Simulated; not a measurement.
BaTiO3: isotropic strain +1.13 %

The parent structure is BaTiO3 (space group R3m, No. 160; a = 5.727 Å, c = 7.071 Å (hexagonal axes)).

Modification: an isotropic linear strain of +1.13 %; the atoms relax in the strained cell.

All numbers come from plane-wave PAW DFT at the PBE level (unnamed code 420 eV), spin-orbit coupling left out, earlier PAW set. Γ-centred 8×8×8 mesh, Fermi–Dirac width 0.05 eV.

```csv
quantity,base,changed,shift
volume per atom,13.39 Å³,13.85 Å³,+0.46 Å³
space group,R3m (No. 160),R3m (No. 160),–
shortest interatomic distance,1.868 Å,1.859 Å,-0.009 Å
energy relative to the base (free energy F),0 meV/atom,+4.3 meV/atom,+4.3 meV/atom
"pressure (mean of the normal stresses, compression positive)",0.00 GPa,-2.88 GPa,-2.88 GPa
band gap (an upper bound: an edge found on the path is not a true extremum; the base alone),2.63 eV,2.79 eV,+0.16 eV
largest internal atomic displacement,–,0.026 Å,–
```

Final structure:

```xyz
5
Lattice="2.8961 1.6721 2.3837 -2.8961 1.6721 2.3837 0.0000 -3.3441 2.3837" Properties=species:S:1:pos:R:3 pbc="T T T"
Ba     0.0000     0.0000     0.0426
Ti     0.0000     0.0000     3.7289
O     -1.4067     0.8121     4.6331
O      0.0000    -1.6243     4.6331
O      1.4067     0.8121     4.6331
```

Cost of the whole job for the changed cell (relaxation, final SCF and bands): about 100 core-seconds (a rough figure).

Whether these cells are dynamically stable was not tested. The final runs are not spin-polarised. This is not the structure that BaTiO3 has at room temperature and ambient pressure.
